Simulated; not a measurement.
C under load (space group Fd-3m): band-edge transport data

Input:

```
CELL_PARAMETERS angstrom
      0.00000     1.79214     1.79214
      1.79214     0.00000     1.79214
      1.79214     1.79214     0.00000
ATOMIC_POSITIONS crystal
  C  0.00000 0.00000 0.00000
  C  0.25000 0.25000 0.25000
```

The numbers are results of PBE, rigid bands (plane waves, PAW, scalar-relativistic), not measurements. Condition of this run: hydrostatic pressure of -11 GPa (compression positive) (the target of the relaxation). Geometry: cell and atoms relaxed with PBEsol, then loaded as said.

| Property | Value |
|---|---|
| band gap | 4.11 eV |
| electron conductivity mass (300 K, dilute) | 0.41 mₑ |
| hole conductivity mass (300 K, dilute) | 0.49 mₑ |
| effective density of states N_c (300 K) | 5.9e19 cm⁻³ |
| effective density of states N_v (300 K) | 4.1e19 cm⁻³ |
| density-of-states mass, electrons | 1.76 mₑ |
| density-of-states mass, holes | 1.38 mₑ |
| Seebeck coefficient, n-type 1e19 cm⁻³, 300 K | -365 μV/K |
| best n-type power factor at 300 K for τ = 10 fs (best axis; densities from 1e16 to 1e21 cm⁻³ tried, whether or not they can be reached) | 23 μW/(cm·K²) at 3e20 cm⁻³ |
| Seebeck coefficient, p-type 1e19 cm⁻³, 300 K | 336 μV/K |
| best p-type power factor at 300 K for τ = 10 fs (best axis; densities from 1e16 to 1e21 cm⁻³ tried, whether or not they can be reached) | 13.4 μW/(cm·K²) at 1e20 cm⁻³ |

Rigid bands; masses and Seebeck coefficients take one relaxation time τ for all states and one kind of carrier; polarons and phonon drag are left out. Spin-orbit coupling is left out. Geometry: cell and atoms relaxed with PBEsol.
